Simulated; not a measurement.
**Ta under a change: H interstitial (started 1.74 Å from the nearest host atom)**

Base system: a 12-atom supercell of Ta in the bcc (W type) structure (space group Im-3m, No. 229; a = 3.305 Å) at its relaxed geometry.

The change: a neutral H interstitial (started 1.74 Å from the nearest host atom), between the octahedral and the tetrahedral site, atoms relaxed at fixed cell.

Computed with Kohn–Sham DFT with the r2SCAN functional, run with PAW and 500 eV plane waves, without spin-orbit coupling, earlier PAW set. k-mesh 7×7×5 (Γ-centred); smearing 0.05 eV (Fermi–Dirac).

The pressure increases by 2.72 GPa (-0.1 GPa → 2.7 GPa) and the largest displacement of a host atom from its site in the perfect cell is 0.06 Å. The final site of the added atom comes out as 4 Ta at 1.90 Å.

Final structure:

```yaml
crystal:
  lattice:
    - [-3.30510, 3.30510, 3.30510]
    - [3.30510, -3.30510, 3.30510]
    - [4.95765, 4.95765, -1.65255]
  atoms:
    - { symbol: Ta, position: [0.99459, 0.98852, 0.99365] }
    - { symbol: Ta, position: [0.99617, 0.50217, 0.99370] }
    - { symbol: Ta, position: [0.49240, 0.99459, 0.99844] }
    - { symbol: Ta, position: [0.50051, 0.49847, 0.99855] }
    - { symbol: Ta, position: [0.33840, 0.33230, 0.33969] }
    - { symbol: Ta, position: [0.16388, 0.16310, 0.66668] }
    - { symbol: Ta, position: [0.33232, 0.83447, 0.33489] }
    - { symbol: Ta, position: [0.16309, 0.66475, 0.66536] }
    - { symbol: Ta, position: [0.82475, 0.33069, 0.33964] }
    - { symbol: Ta, position: [0.66218, 0.16387, 0.66795] }
    - { symbol: Ta, position: [0.82845, 0.82638, 0.33478] }
    - { symbol: Ta, position: [0.66485, 0.66212, 0.66667] }
    - { symbol: H, position: [0.03842, 0.28856, 0.16667] }
```

Cost of the whole job for the changed cell (relaxation, final SCF and bands): about 70 core-minutes (a rough figure).

In so small a cell the defect repeats every few ångströms: this is an ordered compound, not a dilute defect. The H atom moved off its starting point and settled on the tetrahedral site. All final runs are without spin polarisation. An odd electron count without spin: Ta12H. The defect cell is not spin-polarised.
